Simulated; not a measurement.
B on the Si site + Cu interstitial, started at the Si site; void 2.37 Å away. With PBE, PAW in a 64-site cell of silicon (PBE lattice) with 2×2×2 shifted sampling: neutral formation energy 1.54 eV with the elements as references.

Task: What does PBE, PAW in a 216-site cell of silicon (PBE lattice) with 2×2×2 shifted sampling give for the same quantities?

Result: neutral formation energy 1.51 eV with the elements as references.

Rough costs on shared machines: about 0.18 core-hours for the first set and 1.0 for the second.
